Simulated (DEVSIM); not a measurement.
Structure: TiN/SiO2/p-Si capacitor, at 250 K.

| layer (left to right) | material | thickness (nm) | Na (cm⁻³) |
|---|---|---|---|
| 1 | SiO2 | 1.30 | - |
| 2 | Si | 2700 | 4.6e16 |

Metal gate on the left, work function 4.7 eV. Fixed charge at the semiconductor interface -3.2e10 cm⁻² (in units of +e); interface traps 1e11 cm⁻² eV⁻¹, uniform in energy, neutral level at 0.3 of the gap above the valence band.

This is a model device: material constants are rounded textbook-type values typed into the input, and sizes, dopings and lifetimes were drawn at random. Values at 300 K; Nc and Nv go as T^1.5, mobilities as T to minus their exponent, the gap by Varshni's rule with the affinity fixed.

| parameter | SiO2 | Si |
|---|---|---|
| gap (eV) | 9 | 1.124 |
| affinity (eV) | 0.9 | 4.05 |
| permittivity | 3.9 | 11.7 |
| Nc (cm⁻³) | - | 2.86e19 |
| Nv (cm⁻³) | - | 3.1e19 |
| Varshni α (eV/K) | - | 0.000473 |
| Varshni β (K) | - | 636 |

DEVSIM, 1D Poisson equation in equilibrium, Boltzmann statistics, complete ionisation; no quantum confinement or tunnelling. Metal contacts follow the ideal Schottky-Mott rule: no Fermi-level pinning, no interface dipoles.

Give the band bending (positive: bands bend down) and minority sheet density.


```json
[
 {"Vg (V)": "-0.6", "ψs (V)": "-0.125", "minority carriers (cm⁻²)": "< 1e8"},
 {"Vg (V)": "-0.3", "ψs (V)": "0.043", "minority carriers (cm⁻²)": "< 1e8"},
 {"Vg (V)": "0", "ψs (V)": "0.324", "minority carriers (cm⁻²)": "< 1e8"},
 {"Vg (V)": "0.3", "ψs (V)": "0.612", "minority carriers (cm⁻²)": "< 1e8"},
 {"Vg (V)": "0.6", "ψs (V)": "0.900", "minority carriers (cm⁻²)": "3.7e10"}
]
```
